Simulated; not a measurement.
fcc Au (1 1 1) on beta Ga2O3 (-2 0 1) (film strained to the substrate, faces as cut)

A periodic stack without vacuum, fcc Au (1 1 1) on beta Ga2O3 (-2 0 1) (film strained to the substrate, faces as cut): substrate slab Ga12O18, film Au12, surface cells [[-2, -1], [-1, -1]] and [[0, -1], [3, -2]], film strained by -2.0 and +4.9 %, faces Ga/Ga and Au/Au as cut (like faces can put a slab off its formula).

The start was prepared with a machine-learned potential, and the result is one local minimum, with the in-plane cell held and forces under 0.04 eV/Å; the film can end far from its bulk form.

Computed with PBE (plane waves to 420 eV, PAW). No spin–orbit coupling; the runs are not spin-polarised; PBE gaps are too small against experiment. Its k-point mesh 9×4×1, Fermi–Dirac width 0.05 eV.

```
Property                                                                                    Value
--------------------------------------------------------------------------------  ---------------
interface area                                                                            23.1 Å²
period                                                                                    25.09 Å
gaps between the outermost planes at the two interfaces                           2.57 and 2.29 Å
Au–Ga contacts across the interfaces within 1.22 times the sum of covalent radii   1, mean 2.60 Å
```

```
Au2Ga2O3
1.0
    3.08261     0.00005     0.07081
    1.54241     7.48283    -0.01709
   -0.56690     0.44730    25.08155
Ga O Au
12 18 12
Direct
  0.66288   0.84525   0.18976
  0.66246   0.84810   0.04763
  0.99689   0.17837   0.11338
  0.32406   0.52344   0.11879
  0.89289   0.38234   0.37983
  0.89193   0.38631   0.23608
  0.23422   0.70089   0.30874
  0.55060   0.06754   0.30582
  0.14197   0.88263   0.54340
  0.12323   0.92066   0.42336
  0.46627   0.23424   0.49830
  0.79925   0.56819   0.50925
  0.55751   0.05700   0.15199
  0.76907   0.63389   0.08203
  0.43483   0.30275   0.07961
  0.88583   0.39980   0.16269
  0.09493   0.98311   0.05515
  0.22409   0.72294   0.17136
  0.77694   0.61511   0.35324
  0.00593   0.15731   0.26651
  0.66886   0.83150   0.26728
  0.11736   0.93373   0.34948
  0.33753   0.49480   0.26260
  0.45190   0.26446   0.35802
  0.02138   0.12376   0.53554
  0.21634   0.73422   0.47616
  0.89848   0.36991   0.45508
  0.35799   0.45053   0.53935
  0.56641   0.03416   0.44724
  0.69859   0.76931   0.56647
  0.04465   0.08233   0.67088
  0.38069   0.41093   0.66910
  0.71191   0.74592   0.67221
  0.16275   0.84936   0.76480
  0.49490   0.18415   0.76539
  0.83119   0.51281   0.76384
  0.28493   0.61560   0.85762
  0.61730   0.95120   0.85705
  0.94799   0.28881   0.85955
  0.40198   0.38846   0.95645
  0.73457   0.71999   0.95178
  0.06620   0.05950   0.95012
```
